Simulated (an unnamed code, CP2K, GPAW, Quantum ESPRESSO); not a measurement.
**One structure in several programs: GaN (F-43m, 2 atoms in the cell)**

Zone-centre phonon calculation.

```yaml
crystal:
  lattice:
    - [0.00000, 2.30195, 2.30195]
    - [2.30195, 0.00000, 2.30195]
    - [2.30195, 2.30195, 0.00000]
  atoms:
    - { symbol: Ga, position: [0.00000, 0.00000, 0.00000] }
    - { symbol: N, position: [0.75000, 0.75000, 0.75000] }
```

Shared settings, as the unnamed code writes them: kpoints.mp_grid.grid = 6 6 6; scf.occupations.method = fixed. Potentials and cutoffs stand in the table.

| code | model | highest zone-centre frequency, without LO-TO term (cm⁻¹) | mean ε∞ | cutoff |
|---|---|---|---|---|
| CP2K | PBE, GPW, DZVP-MOLOPT-SR-GTH basis, GTH-PBE potentials (GTH_POTENTIALS) | 512 | – | grid 600 Ry |
| GPAW | PBE, GPAW PAW datasets PBE (gpaw-data 1.0.1) | 554 | – | 950 eV |
| unnamed code | PBE, PAW files | 489 | 6.43 | default |
| Quantum ESPRESSO | PBE, GBRV 1.5 ultrasoft (PBE) pseudopotentials | 489 | 8.05 | 50 Ry |

A dash marks a value that a program does not give, or that is left out as unsure.

The spread over the programs that give each value: highest zone-centre frequency, without LO-TO term within 65.0 cm⁻¹; mean ε∞ within 1.62. The two ε∞ aren't on equal meshes: Quantum ESPRESSO solves the field response on the 6×6×6 mesh, which is too coarse for a converged ε∞, and the unnamed code on 8×8×8 transformed k-points. Their difference is therefore no measure of the potentials or programs.

GPAW's run keeps the Ga 3d electrons in the frozen core (8 valence electrons in the cell), while the other programs treat them as valence (18 electrons in the unnamed code and CP2K). Its frequency is thus not a like-for-like comparison with the others.

CP2K uses small atom-centred bases, whose incompleteness enters pressures, forces and empty levels differently from a plane-wave cutoff.

The starting cell comes from a database of computed structures (which also holds hypothetical and non-ambient phases and stackings), without a prior relaxation at this level. Its lattice was rescaled by a random factor within 2.5 % of one.

Left out of this page: ABINIT (stopped by limits of time or memory).

Keys are those of the unnamed code.
